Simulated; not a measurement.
**Bare Rh wire along [111], 19 atoms a period**

Level of theory: PBE (plane waves to 420 eV, PAW). Mesh 1×1×10. No spin polarisation, so a magnetic state wasn't tested. Periodic along z alone, with about 11 Å of vacuum beside it. An idealised model, cut from the bulk lattice. Only distortions within the start's symmetry and period were free. Buckling under compression is shut out by symmetry and the short period.

period along the axis (19 atoms): 6.410 Å
largest distance between nuclei across the axis: 5.96 Å
energy over the bulk Rh: +1225 meV/atom
PBE gap: none (under 0.01 eV)
work function (PBE): 4.43 eV
axial stiffness dF/dε: 140 nN

```
CELL_PARAMETERS angstrom
     17.50000     0.00000     0.00000
      0.00000    16.50000     0.00000
      0.00000     0.00000     6.40953
ATOMIC_POSITIONS crystal
  Rh 0.32984 0.50000 0.67482
  Rh 0.37007 0.42044 0.00000
  Rh 0.37007 0.57956 0.00000
  Rh 0.41492 0.34370 0.32518
  Rh 0.40764 0.50000 0.33622
  Rh 0.41492 0.65630 0.32518
  Rh 0.45382 0.41516 0.66378
  Rh 0.45382 0.58484 0.66378
  Rh 0.50000 0.34088 0.00000
  Rh 0.50000 0.50000 0.00000
  Rh 0.50000 0.65912 0.00000
  Rh 0.54618 0.41516 0.33622
  Rh 0.54618 0.58484 0.33622
  Rh 0.58508 0.34370 0.67482
  Rh 0.59236 0.50000 0.66378
  Rh 0.58508 0.65630 0.67482
  Rh 0.62993 0.42044 0.00000
  Rh 0.62993 0.57956 0.00000
  Rh 0.67016 0.50000 0.32518
```
